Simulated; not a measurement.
We look at the formation energy of the neutral C_i in SiC (4H, P6₃mc). Reaction: C (graphite) + 64 SiC (4H) → cell A.

Cell A: a supercell of 128 sites of SiC (4H, P6₃mc) with C off the lattice sites (1 C at 1.35 Å and 2 Si at 1.79 Å); spin state with PBE: run without spin, k-point mesh 2×2×2.
```
CELL_PARAMETERS angstrom
     12.28904     0.00000     0.00000
     -6.14452    10.64262     0.00000
      0.00000     0.00000    10.05768
ATOMIC_POSITIONS crystal
  Si 0.16744 0.08385 0.93769
  Si 0.07889 0.16430 0.43277
  Si 0.99585 0.99617 0.68707
  Si 0.99946 0.99973 0.18643
  C  0.15908 0.07391 0.74998
  C  0.08112 0.16583 0.24701
  C  0.99873 0.99903 0.49943
  C  0.00065 0.00083 0.99987
  Si 0.16921 0.33353 0.93657
  Si 0.08339 0.41661 0.43750
  Si 0.99957 0.24979 0.68689
  Si 0.99991 0.25056 0.18561
  C  0.16789 0.33136 0.74779
  C  0.08363 0.41683 0.24943
  C  0.99950 0.24978 0.49942
  C  0.00122 0.25121 0.99838
  Si 0.16687 0.58305 0.93785
  Si 0.08322 0.66643 0.43760
  Si 0.99984 0.49968 0.68753
  Si 0.00007 0.50014 0.18761
  C  0.16630 0.58164 0.74989
  C  0.08338 0.66676 0.24964
  C  0.99991 0.49983 0.50009
  C  0.00007 0.50014 0.00018
  Si 0.16625 0.83250 0.93744
  Si 0.08261 0.91600 0.43726
  Si 0.99880 0.74835 0.68792
  Si 0.99973 0.74983 0.18771
  C  0.16504 0.83009 0.74962
  C  0.08312 0.91665 0.24916
  C  0.99958 0.74948 0.50040
  C  0.99972 0.74981 0.00034
  Si 0.41641 0.08385 0.93769
  Si 0.33221 0.16443 0.43534
  Si 0.24794 0.99589 0.68777
  Si 0.24970 0.99940 0.18659
  C  0.41482 0.07391 0.74998
  C  0.33276 0.16553 0.24877
  C  0.24942 0.99885 0.50034
  C  0.24968 0.99935 0.99905
  Si 0.42228 0.34455 0.96161
  Si 0.33223 0.41582 0.43992
  Si 0.22961 0.23243 0.67492
  Si 0.24895 0.24937 0.19004
  C  0.33373 0.41695 0.25227
  C  0.24431 0.24596 0.49132
  C  0.25057 0.25009 0.00312
  Si 0.41813 0.58594 0.94091
  Si 0.33359 0.66656 0.43821
  Si 0.25151 0.49992 0.68846
  Si 0.25055 0.50000 0.18818
  C  0.41763 0.59182 0.75227
  C  0.33371 0.66680 0.25009
  C  0.25007 0.49997 0.50132
  C  0.25061 0.50005 0.00026
  Si 0.41700 0.83429 0.93824
  Si 0.33338 0.91600 0.43726
  Si 0.24955 0.74835 0.68792
  Si 0.25011 0.74983 0.18771
  C  0.41573 0.83278 0.75051
  C  0.33353 0.91665 0.24916
  C  0.24990 0.74948 0.50040
  C  0.25010 0.74981 0.00034
  Si 0.66678 0.08409 0.93736
  Si 0.58541 0.16430 0.43277
  Si 0.50033 0.99617 0.68707
  Si 0.50027 0.99973 0.18643
  C  0.66668 0.08340 0.74916
  C  0.58471 0.16583 0.24701
  C  0.50029 0.99903 0.49943
  C  0.50018 0.00083 0.99987
  Si 0.66432 0.33353 0.93657
  Si 0.58359 0.41582 0.43992
  Si 0.50282 0.23243 0.67492
  Si 0.50042 0.24937 0.19004
  C  0.66347 0.33136 0.74779
  C  0.58322 0.41695 0.25227
  C  0.50165 0.24596 0.49132
  C  0.49952 0.25009 0.00312
  Si 0.66781 0.58594 0.94091
  Si 0.58407 0.66814 0.44092
  Si 0.51133 0.52267 0.69069
  Si 0.50236 0.50472 0.19648
  C  0.67419 0.59182 0.75227
  C  0.58514 0.67027 0.25533
  C  0.49967 0.49934 0.50490
  C  0.50558 0.51116 0.01438
  Si 0.66750 0.83501 0.93860
  Si 0.58378 0.91654 0.43703
  Si 0.50118 0.75465 0.68840
  Si 0.50079 0.75116 0.18911
  C  0.66776 0.83552 0.75024
  C  0.58395 0.91753 0.24966
  C  0.50013 0.75079 0.50151
  C  0.50113 0.75260 0.00198
  Si 0.91731 0.08409 0.93736
  Si 0.83347 0.16695 0.43649
  Si 0.75058 0.00117 0.68737
  Si 0.75040 0.00080 0.18726
  C  0.91672 0.08340 0.74916
  C  0.83374 0.16748 0.24849
  C  0.75021 0.00041 0.49983
  C  0.75080 0.00160 0.00020
  Si 0.91689 0.33378 0.93674
  Si 0.83323 0.41661 0.43750
  Si 0.75022 0.24979 0.68689
  Si 0.75065 0.25056 0.18561
  C  0.91658 0.33317 0.74883
  C  0.83320 0.41683 0.24943
  C  0.75029 0.24978 0.49942
  C  0.75000 0.25121 0.99838
  Si 0.91618 0.58305 0.93785
  Si 0.83297 0.66656 0.43821
  Si 0.74841 0.49992 0.68846
  Si 0.74946 0.50000 0.18818
  C  0.91534 0.58164 0.74989
  C  0.83308 0.66680 0.25009
  C  0.74989 0.49997 0.50132
  C  0.74944 0.50005 0.00026
  Si 0.91730 0.83429 0.93824
  Si 0.83275 0.91654 0.43703
  Si 0.75347 0.75465 0.68840
  Si 0.75037 0.75116 0.18911
  C  0.91705 0.83278 0.75051
  C  0.83358 0.91753 0.24966
  C  0.75066 0.75079 0.50151
  C  0.75147 0.75260 0.00198
  C  0.38978 0.27956 0.71214
  C  0.44138 0.38275 0.79013
```

Reference: C (graphite, P6₃/mmc), 4 atoms in the cell, k-point mesh 18×18×6 on the run's own vectors. Conventional cell: a = 2.465 Å, b = 2.465 Å, c = 6.742 Å, α = 90.00°, β = 90.00°, γ = 120.00°.

Reference: SiC (4H, P6₃mc), 128 atoms in the cell, the relaxed perfect crystal repeated, atoms not moved again, k-point mesh 2×2×2 on the run's own vectors.

All numbers come from an electronic-structure code, plane waves with PAW, the program's default PAW set, cutoff 420 eV, 500 eV for r2SCAN. The structures are at rest with PBE+D3(BJ), within the held lattices; other levels are single points on them. For graphite, HSE06 runs on a coarser k-point mesh, mended by the PBE difference between the two meshes. Some cells are metallic or hold partly filled levels, where a hybrid on a coarse mesh is less sure. Neutral cells; Fermi-Dirac smearing of at most 0.05 eV in the solids, energies taken to zero width. The lattices are those relaxed with PBE+D3(BJ), so at other levels the solids can be strained, which adds to the spread. Larger cells are relaxed from a start prepared with the learned potential CHGNet till forces fall under 0.03 eV/Å, which some starts already meet. A dispersion term (D3(BJ), or D4 for r2SCAN) was computed beside these levels and is taken off wherever the name lacks it. Nuclei at rest; no vibrational terms. No structure search was made; lower ones may exist. Values are for these cell sizes. Mesh and cell size may move defect energies by 0.1 eV or more. The value holds for the reservoirs listed; other chemical potentials shift it. Cell A has symmetry Cm within 0.02 Å and got no random move, so less symmetric positions, which may lie lower, weren't tried. Nor was a spin-polarised state of the defect, such as a triplet, which may also lie lower.

Problem. What value does PBE+D3(BJ) give?

Solution. 6.68 eV, for C (graphite) + 64 SiC (4H) → cell A.

Problem. List the value at the remaining levels and say how far they part.

Solution. 
| Method | value (eV) | less PBE+D3(BJ) |
|---|---|---|
| PBE | 6.92 | 0.24 |
| r2SCAN | 7.15 | 0.47 |
| HSE06 | 7.44 | 0.76 |

The levels shown span 0.76 eV, from PBE+D3(BJ) (6.68) to HSE06 (7.44).
